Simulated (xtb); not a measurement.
xtb 6.7.1, GFN2-xTB: Ta(NtBu)(OH)2(OSiH3) (CC(C)(C)[N]=[Ta]([OH])([OH])[O][SiH3]), 24 atoms. The geometry is a generated start, not checked to be a minimum at this level.

```yaml
run_flags: --grad
method: GFN2-xTB
"--acc": 1 (default)
"--etemp (K)": 300 (default)
basis_functions: 66
valence_electrons: 62
```

```xyz
24

Ta     1.1145     1.4838     0.3842
N     -0.3000     0.4646    -0.0381
C     -1.3836    -0.4471    -0.0601
C     -0.9091    -1.8004     0.5023
C     -2.5267     0.1028     0.8158
C     -1.8840    -0.6346    -1.5035
H     -1.7226    -2.5213     0.5134
H     -0.0978    -2.1791    -0.1129
H     -0.5366    -1.6564     1.5140
H     -3.3584    -0.5962     0.8437
H     -2.1580     0.2677     1.8253
H     -2.8692     1.0518     0.4128
H     -2.7087    -1.3418    -1.5330
H     -2.2161     0.3204    -1.9009
H     -1.0709    -1.0017    -2.1227
O      1.4269     1.5854     2.2111
H      1.2493     1.4642     3.1442
O      0.6720     3.1885    -0.3974
H     -0.1084     3.5155    -0.8470
O      2.6302     0.6489    -0.4957
Si     3.9140    -0.2853    -0.7382
H      4.8333    -0.1253     0.4037
H      4.5419     0.1784    -1.9823
H      3.4680    -1.6826    -0.8388
```

Charge 0 and multiplicity 1 are set for this test and not shown to be the ground state.

One run each on 1 thread. Values of broydamp tried: 0.02, 0.05, 0.1, 0.2, 0.4 (default), 0.6, 0.8, 1.

Task: Predict the course of the SCC iterations along this series.

Result: Fewest SCC iterations, within one of each other: 0.2 with 16, 0.4 (default) with 15, 0.6 with 15, 0.8 with 16. The count rises to 24 at 0.02. All converge to one solution.

```json
[
 {"broydamp": "0.02", "SCC iterations": "24", "end": "same solution"},
 {"broydamp": "0.05", "SCC iterations": "22", "end": "same solution"},
 {"broydamp": "0.1", "SCC iterations": "19", "end": "same solution"},
 {"broydamp": "0.2", "SCC iterations": "16", "end": "same solution"},
 {"broydamp": "0.4 (default)", "SCC iterations": "15", "end": "same solution"},
 {"broydamp": "0.6", "SCC iterations": "15", "end": "same solution"},
 {"broydamp": "0.8", "SCC iterations": "16", "end": "same solution"},
 {"broydamp": "1", "SCC iterations": "17", "end": "same solution"}
]
```
